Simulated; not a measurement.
**wurtzite GaN: the defect Zn on the Ga site + 1 H**

Computed with PBE, PAW (plane waves to 420 eV). Set-up: 96-site cell; 2×2×2 shifted k-points; start: the Ga site; H antibonding at the dopant; energies good to tenths of an eV; flagged in the runs: a host whose relaxation on this sampling wasn't shown to rest.

Neighbours after relaxation, in Å: of the Zn atom: H 1.83, N 1.94, N 1.95, N 1.96; of the H atom: N 1.02, Zn 1.83, Ga 2.36, Ga 2.39, Ga 2.48, N 2.63.

The name describes the start; the neighbours show where the atoms ended.

```tsv
charge	moment (μB)	largest move off a lattice site (Å)
0	not spin-polarised	0.60
```

No other site or start that was run ended lower by more than 0.1 eV.

Flagged in the runs: a host whose relaxation on this sampling wasn't shown to rest.
